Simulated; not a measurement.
**Cs2AgBiBr6, pressure series**

Consider Cs$_{2}$AgBiBr$_{6}$ (space group Fm-3m, No. 225; a = 11.4769 Å).

Cell and atoms are relaxed at each pressure.

Level of theory: PBE, PAW, cutoff 420 eV, spin-orbit coupling left out, earlier PAW set.

```tsv
pressure (GPa)	volume per atom (Å³/atom)
-1	40.089
0	37.793
1.8	35.202
4.2	32.921
9	?
18	26.777
30	24.197
45	22.106
60	20.623
```

Fit the third-order Birch–Murnaghan form P(V) = (3B₀/2)[(V₀/V)^(7/3) − (V₀/V)^(5/3)]·[1 + (3/4)(B₀′ − 4)((V₀/V)^(2/3) − 1)] (squares taken in P) to the rows shown and predict the withheld row.

Least squares on the printed values gives V₀ = 37.753 Å³/atom, B₀ = 23.0 GPa, B₀′ = 4.7; this predicts 30.087 Å³/atom, and the run gives 30.010 Å³/atom, 0.077 lower.

A case with no gap was solved on a k-mesh chosen for an insulator, which is coarse for it. Load acts through the strain it causes; cell and atoms are relaxed under it. Stability against distortions was not tested. No other phases were tried under pressure. No Hubbard U is applied, and correlation can decide whether such a compound is a metal. The final runs are not spin-polarised.
